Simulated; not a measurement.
## Response to strain in Pd

The parent structure is Pd in the fcc (Cu type) structure (space group Fm-3m, No. 225; a = 3.8414 Å; relaxed with 0.1 eV smearing). Axes: x, y, z lie along the cube axes.

Strains are applied to the cell and any free atomic positions relax.

All numbers come from plane-wave PAW DFT at the LDA level (unnamed code 420 eV), spin-orbit coupling left out.

Candidates:
(a) tensor shear ε_xy = +0.86 %
(b) tensor shear ε_xy = +1.43 %
(c) tensor shear ε_xy = +0.57 %

Notes on the quantities. energy relative to the base: free energy F.

### Question
Order them by energy relative to the base, lowest first.

### Answer
(c) tensor shear ε_xy = +0.57 % (+0.5 meV/atom), (a) tensor shear ε_xy = +0.86 % (+1.2 meV/atom), (b) tensor shear ε_xy = +1.43 % (+3.4 meV/atom)

No phonon test of stability was made. All final runs are without spin polarisation.
